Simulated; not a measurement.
```
CELL_PARAMETERS angstrom
      5.88802    -0.08571     0.10182
     -3.01876     5.10470    -0.01019
      0.16943     0.07730     9.73726
ATOMIC_POSITIONS crystal
  B  0.16910 0.32887 0.94601
  Al 0.18266 0.35805 0.48652
  Al 0.16323 0.81140 0.97868
  B  0.18092 0.83612 0.45137
  Al 0.64865 0.32316 0.01210
  B  0.77770 0.40346 0.52609
  Al 0.66504 0.81726 0.99101
  B  0.59311 0.90188 0.53595
  B  0.35125 0.23235 0.28021
  Al 0.34473 0.17252 0.73829
  B  0.32180 0.63808 0.20754
  B  0.33005 0.66027 0.74237
  Al 0.79754 0.14546 0.27163
  Al 0.84468 0.17358 0.74336
  Al 0.84021 0.65534 0.25767
  B  0.88450 0.63590 0.76501
  N  0.19090 0.35207 0.23980
  N  0.19624 0.36588 0.68311
  N  0.16111 0.74822 0.16518
  N  0.16438 0.80510 0.72506
  N  0.60688 0.29939 0.20521
  N  0.71434 0.39290 0.68204
  N  0.63705 0.80355 0.18826
  N  0.60920 0.84809 0.67891
  N  0.27482 0.11825 0.41934
  N  0.30724 0.17782 0.93998
  N  0.35626 0.73090 0.45920
  N  0.32569 0.62294 0.91363
  N  0.78848 0.17259 0.47083
  N  0.86263 0.18046 0.94203
  N  0.88947 0.64495 0.44586
  N  0.82013 0.64319 0.91575
```

Levels used, each named beside its values: PBE (plane waves to 420 eV, PAW); HSE06 (plane waves to 420 eV, PAW). Geometries and values that name no level are of the first. Spin–orbit coupling is left out; PBE gaps are too small against experiment. Its k-point mesh 4×4×2, Fermi–Dirac width 0.01 eV. HSE06 ran on meshes of its own (3×3×2); its edges and gaps are taken over the mesh and over extra points off it, mostly where PBE has its edges.

**Question.** Give the composition and order of this alloy cell, and its volume, bond lengths and gap.

**Answer.** A 32-atom cell of (B,Al)N started in the wurtzite structure, site fractions B 0.500, Al 0.500, short-range order -0.08 in the first shell of the mixed sites (0 is random, a negative value favours unlike neighbours), space group P1 at the end.
```
Item                                                                                                                                                                                                                       Value
----------------------------------------------  --------------------------------------------------------------------------------------------------------------------------------------------------------------------------------
volume per atom                                                                                                                                                                                                          9.06 Å³
Al–N bonds                                                                                                                                                                          1.902 Å on average, from 1.817 to 1.996 (32)
B–N bonds                                                                                                                                                                           1.514 Å on average, from 1.444 to 1.681 (25)
check of the structure type                     not passed: over a tenth of the atoms count other neighbours than the ideal type within 1.2 times their shortest bond (scaled by covalent radii), so no mixing enthalpy is given
PBE gap over the mesh and listed points off it                                                                                                                                                                           2.78 eV
HSE06 gap (3×3×2 mesh)                                                                                                                                                                                                   4.03 eV
```
